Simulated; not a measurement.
Band offset of GaP/InP (110) on GaAs by the potential line-up, from a (110) superlattice of 7 layers of GaP and 7 of InP (both in the zinc blende type), in-plane lattice that of GaAs; the cell holds Ga7P14In7; the substrate's cell, relaxed on its own mesh, departs from cubic by 0.1 %. Offsets are the edge of InP less that of GaP.

Methods: PBE (plane waves to 420 eV, PAW); HSE06 (plane waves to 420 eV, PAW). Geometries and values that name no level are of the first. No spin–orbit coupling; PBE gaps are too small against experiment. Its k-point mesh 6×4×1, Fermi–Dirac width 0.01 eV. HSE06 ran on meshes of its own (5×4×5); its edges and gaps are taken over the mesh and over extra points off it, mostly where PBE has its edges.

```csv
quantity (eV),GaP,InP
valence edge over the bulk's mean potential (HSE06),2.612,3.377
conduction edge over the same (HSE06),4.171,4.599
```

In the superlattice the mean electrostatic potential energy in InP lies -0.657 eV against that in GaP (PBE).

Problem. Work out the offsets.

Solution. Valence: 3.377 − (2.612) + (-0.657) = +0.11 eV. Conduction: 4.599 − (4.171) + (-0.657) = -0.23 eV.
